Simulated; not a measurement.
## H2S on monolayer 1H WS2, one in a 3x3 cell, started at the site 'over W at depth 1.6 Å'

Host crystal: monolayer 1H WS2, with a band gap (PBE, scalar-relativistic without spin-orbit coupling).

All values below come from PBE with D3(BJ) dispersion (plane waves to 420 eV, PAW).

Slab: 30 atoms; k 2x2x1, smearing 0.01 eV, dipole-corrected; 1 atoms held, the rest relaxed; no symmetry held; no spin, no spin-orbit, no U. At the end no host atom lies within bonding distance. In D3-corrected PBE it is, or lies within 0.03 eV of, the lowest of the starts that converged.

- adsorption energy against H2S(g) = -0.22 eV
- change of the step from the bottom to the top vacuum level, against the clean slab = 0.18 eV
- energy released by relaxation = 2.08 eV
- height of the binding atom over the mean of the host atoms within 0.3 Å of the top one = 6.322 bohr
- nearest host atoms of the binding atom = S at 3.80 Å, S at 3.82 Å, S at 3.84 Å
- largest move of a host atom = 0.01 Å
- cost = very roughly 17 core-minutes

A negative adsorption energy means that the adsorbate is more stable on the surface than in its reference.
